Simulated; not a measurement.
zinc blende BeSe, (111) cell, strained to BeS (held in plane at the lattice of BeS): strain -5.83 and -5.83 % in plane, +2.36 % along the normal after relaxing.

```yaml
crystal:
  lattice:
    - [3.44789, 0.00000, 0.00000]
    - [-1.72395, 2.98596, 0.00000]
    - [0.00000, 0.00000, 9.18016]
  atoms:
    - { symbol: Be, position: [0.00000, 0.00000, 0.00338] }
    - { symbol: Se, position: [0.00000, 0.00000, 0.24662] }
    - { symbol: Be, position: [0.33333, 0.66667, 0.33671] }
    - { symbol: Se, position: [0.33333, 0.66667, 0.57996] }
    - { symbol: Be, position: [0.66667, 0.33333, 0.67004] }
    - { symbol: Se, position: [0.66667, 0.33333, 0.91329] }
```

Levels used, each named beside its values: PBE (plane waves to 420 eV, PAW); PBE with spin-orbit coupling (plane waves to 420 eV, PAW); HSE06 (plane waves to 420 eV, PAW); HSE06 with spin-orbit coupling (plane waves to 420 eV, PAW). Geometries and values that name no level are of the first. Values not marked SOC have no spin–orbit coupling; PBE gaps are too small against experiment. Its k-point mesh 12×12×4, Fermi–Dirac width 0.01 eV. HSE06 ran on meshes of its own (9×9×2, 6×6×2); its edges and gaps are taken over the mesh and over extra points off it, mostly where PBE has its edges.

All levels ran on one geometry.

```csv
level,mesh,gap (eV),valence edge over the mean potential (eV),conduction edge (eV)
PBE,12×12×4,2.04,2.93,4.97
HSE06,9×9×2,2.84,2.37,5.22
PBE+SOC,12×12×4,1.89,3.08,4.97
HSE06+SOC,6×6×2,2.69,2.53,5.22
```
